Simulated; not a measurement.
Cell of Ti-slab on hBN (a run towards one local minimum of the spacing) (the planes next to the gap being B/N below and Ti above; layers strained to one cell), atoms relaxed in a fixed cell:

```yaml
crystal:
  lattice:
    - [5.01764, 0.00000, 0.00000]
    - [-2.50882, 4.34540, 0.00000]
    - [0.00000, 0.00000, 28.00000]
  atoms:
    - { symbol: B, position: [0.16916, 0.33752, 0.34739] }
    - { symbol: B, position: [0.16836, 0.83084, 0.34739] }
    - { symbol: B, position: [0.66667, 0.33333, 0.33472] }
    - { symbol: B, position: [0.66248, 0.83164, 0.34739] }
    - { symbol: N, position: [0.33555, 0.16733, 0.34197] }
    - { symbol: N, position: [0.33333, 0.66667, 0.34251] }
    - { symbol: N, position: [0.83267, 0.16822, 0.34197] }
    - { symbol: N, position: [0.83178, 0.66445, 0.34197] }
    - { symbol: Ti, position: [0.00000, 0.00000, 0.41868] }
    - { symbol: Ti, position: [0.33333, 0.66667, 0.42664] }
    - { symbol: Ti, position: [0.66667, 0.33333, 0.41357] }
    - { symbol: Ti, position: [0.96397, 0.29869, 0.49996] }
    - { symbol: Ti, position: [0.33472, 0.03603, 0.49996] }
    - { symbol: Ti, position: [0.70131, 0.66528, 0.49996] }
    - { symbol: Ti, position: [0.00000, 0.00000, 0.58495] }
    - { symbol: Ti, position: [0.33333, 0.66667, 0.58015] }
    - { symbol: Ti, position: [0.66667, 0.33333, 0.58455] }
    - { symbol: Ti, position: [0.00000, 0.33333, 0.66066] }
    - { symbol: Ti, position: [0.33333, 0.00000, 0.66066] }
    - { symbol: Ti, position: [0.66667, 0.66667, 0.66066] }
```

The numbers are results of PBE+D3(BJ) (plane waves to 420 eV, PAW), not measurements. Spin–orbit coupling is left out; the runs are not spin-polarised. Its k-point mesh 9×9×1, Fermi–Dirac width 0.05 eV. A dipole correction is on.

**Question.** Give the plane-averaged electrostatic potential energy of an electron along the normal (the smooth PAW potential), about its mean over the cell, from 5 Å under the lowest atom to 5 Å over the highest.

**Answer.** 
```
z (Å) | V (eV)
    4.375 | ############################# 4.23
    4.521 | ############################# 4.23
    4.667 | ############################# 4.23
    4.812 | ############################# 4.23
    4.958 | ############################# 4.23
    5.250 | ############################# 4.23
    5.396 | ############################# 4.23
    5.542 | ############################# 4.23
    5.688 | ############################# 4.23
    5.833 | ############################# 4.23
    5.979 | ############################# 4.22
    6.125 | ############################# 4.22
    6.271 | ############################# 4.22
    6.417 | ############################# 4.22
    6.562 | ############################# 4.22
    6.854 | ############################# 4.22
    7.000 | ############################# 4.21
    7.146 | ############################# 4.20
    7.292 | ############################# 4.19
    7.438 | ############################# 4.17
    7.583 | ############################# 4.14
    7.729 | ############################# 4.09
    7.875 | ############################# 4.01
    8.021 | ############################ 3.88
    8.167 | ############################ 3.68
    8.458 | ########################### 2.79
    8.604 | ########################## 1.90
    8.750 | ######################### 0.42
    8.896 | ###################### -2.22
    9.042 | ################## -6.71
    9.188 | ############ -12.66
    9.333 | ###### -18.69
    9.479 | # -23.02
    9.625 |  -24.44
    9.771 | ## -22.63
   10.062 | ############ -12.28
   10.208 | ################## -6.78
   10.354 | ##################### -3.16
   10.500 | ####################### -1.62
   10.646 | ####################### -1.37
   10.792 | ###################### -2.12
   10.938 | ##################### -3.69
   11.083 | ################### -5.76
   11.229 | ################# -7.91
   11.375 | ############### -9.75
   11.667 | ############# -11.64
   11.812 | ############# -11.57
   11.958 | ############## -10.80
   12.104 | ############### -9.32
   12.250 | ################# -7.28
   12.396 | #################### -4.93
   12.542 | ###################### -2.71
   12.688 | ####################### -1.06
   12.833 | ######################## -0.22
   12.979 | ######################## -0.31
   13.271 | ##################### -3.73
   13.417 | ################## -6.31
   13.562 | ################ -8.69
   13.708 | ############## -10.52
   13.854 | ############# -11.63
   14.000 | ############ -12.01
   14.146 | ############# -11.64
   14.292 | ############## -10.53
   14.438 | ################ -8.69
   14.583 | ################## -6.27
   14.875 | ####################### -1.34
   15.021 | ######################### 0.03
   15.167 | ######################### 0.40
   15.313 | ######################## -0.05
   15.458 | ####################### -1.46
   15.604 | ##################### -3.74
   15.750 | ################## -6.35
   15.896 | ################ -8.74
   16.042 | ############## -10.55
   16.188 | ############# -11.64
   16.479 | ############# -11.55
   16.625 | ############## -10.39
   16.771 | ################ -8.55
   16.917 | ################## -6.20
   17.062 | ##################### -3.72
   17.208 | ####################### -1.68
   17.354 | ######################## -0.61
   17.500 | ######################## -0.69
   17.646 | ####################### -1.95
   17.792 | #################### -4.18
   18.083 | ############### -9.06
   18.229 | ############## -10.82
   18.375 | ############# -11.89
   18.521 | ############ -12.25
   18.667 | ############# -11.88
   18.812 | ############## -10.76
   18.958 | ################ -8.92
   19.104 | ################## -6.47
   19.250 | ##################### -3.75
   19.396 | ####################### -1.24
   19.688 | ########################## 1.82
   19.833 | ########################### 2.75
   19.979 | ############################ 3.46
   20.125 | ############################# 3.99
   20.271 | ############################# 4.39
   20.417 | ############################# 4.68
   20.562 | ############################# 4.90
   20.708 | ############################## 5.06
   20.854 | ############################## 5.18
   21.000 | ############################## 5.26
   21.292 | ############################## 5.37
   21.438 | ############################## 5.40
   21.583 | ############################## 5.42
   21.729 | ############################## 5.44
   21.875 | ############################## 5.45
   22.021 | ############################## 5.46
   22.167 | ############################## 5.47
   22.312 | ############################## 5.47
   22.458 | ############################## 5.48
   22.604 | ############################## 5.48
   22.896 | ############################## 5.48
   23.042 | ############################## 5.48
   23.188 | ############################## 5.48
   23.333 | ############################## 5.48
   23.479 | ############################## 5.48
```
